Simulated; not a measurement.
The reference is HgTe in the zinc blende structure (space group F-43m, No. 216; a = 6.651 Å).

(Cell as relaxed with PBE.)

Levels (PAW, earlier PAW set): PBE (420 eV, without spin-orbit coupling); PBEsol (420 eV, scalar-relativistic without spin-orbit coupling).

Each level relaxes its own structure.

| base | PBE | PBEsol |
|---|---|---|
| volume per atom | 36.77 Å³ | 34.49 Å³ |
| lattice parameter a | 6.651 Å | 6.510 Å |
| band gap | zero | zero |

Perturbation: every Te is replaced by Cr; the structure is relaxed again.

```json
[
 {"quantity": "largest site moment", "PBE": "3.90 μB", "PBEsol": "[?]"},
 {"quantity": "volume per atom", "PBE": "30.95 Å³", "PBEsol": "[?]"}
]
```

Question: Predict the PBEsol column.

Answer: 
- largest site moment, PBEsol: 3.76 μB
- volume per atom, PBEsol: 28.52 Å³

PBE's largest site moment lies 0.14 μB above PBEsol's; PBE's volume per atom lies 2.43 Å³ above PBEsol's (8.5 %). Neither level is exact; PBEsol is the comparison here, not a measurement.

The magnetic state is the one reached from the starting moments; the real material's order can differ, and small cells can't hold many antiferromagnetic ones. Spin-orbit coupling, missing from the scalar runs, can matter with Hg and Te. Stability against distortions was not tested. As relaxed here, CrHg is a hypothetical phase, not in the database extracts checked. Spin-polarised in the final run: PBE CrHg and PBEsol CrHg; the other runs are not. A zero or small gap of HgTe can be the functional's error rather than a property of the material.
